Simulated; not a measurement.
Take PtSe₂ in the CdI2 type structure (space group P-3m1, No. 164; a = 3.7385 Å, c = 4.6350 Å; layered; relaxed with 0.1 eV smearing) as the base. Axes: x lies along a and z along c of the hexagonal cell.

Level of theory: PBEsol-D3(BJ), spin-orbit coupling left out. This level binds the layers too tightly: c comes out well below the measured value, so the stiffness along z belongs to this shortened cell and shouldn't be taken as that of real PtSe₂.

Perturbation: uniaxial strain ε_zz = −3.00 %, all other strain components held at zero, atoms relaxed at fixed cell.

Q: Predict the stress tensor and what it implies for the stiffness.

A: Stress of the strained cell less that of the base (GPa, compression positive):
```
    2.0     0.0     0.0
    0.0     2.0     0.0
    0.0     0.0     3.2
```

Then −Δσ_ii/ε with ε = -0.0300 gives secant stiffness values (nonlinear terms included at this strain): C33 ≈ 107 GPa, C13 ≈ 68 GPa and C23 ≈ 68 GPa.

As a check, the harmonic strain energy −½ V₀ Δσ:ε is 5.6 meV/atom; the computed energy rise is 5.4 meV/atom.

Stability against distortions was not tested. All final runs are without spin polarisation.
